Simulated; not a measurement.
# Point defect Ta_Ga in spinel ZnGa2O4

Computed with PBE, PAW (plane waves to 420 eV). A 1×1×1 supercell of 56 sites was used; the energies come from a 2×2×2 Γ-centred sampling of its zone. Site at the start: the Ga site. Finite-size correction: monopole term and site-potential alignment. Dielectric constants: PBE linear response of the host. Finite-size and sampling errors can reach tenths of an eV here.  Spin–orbit coupling is left out, which matters for these heavy elements. Each state is the lowest found from its start.

| charge | moment (μB) | point group | largest move off a lattice site (Å) | image correction with alignment (eV) |
|---|---|---|---|---|
| +2 | not spin-polarised | D3d | 0.08 | 1.27 |
| +1* | fractional | – | 0.07 | – |
| 0* | not spin-polarised | D3d | 0.08 | – |
| −1† | fractional | – | 0.09 | -0.21 |

* At this level the carrier isn't localised at the defect: at charge +1 electrons occupy the conduction band; at charge 0 electrons occupy the conduction band. Such a state is shallow or no state of the defect, and this cell gives it no level.

† Not settled in this cell, so no level is given: charge −1: fractional moment, level within 0.1 eV of a band edge or past it.

Point groups are those of the whole cell at tolerances of 0.03 and 0.1 Å ("near" where only the looser one holds); none is given for unsettled states.

Flagged in the runs: a doubtful potential alignment, a host whose relaxation on this sampling wasn't shown to rest.

All states together cost around 90 core-minutes (rough).
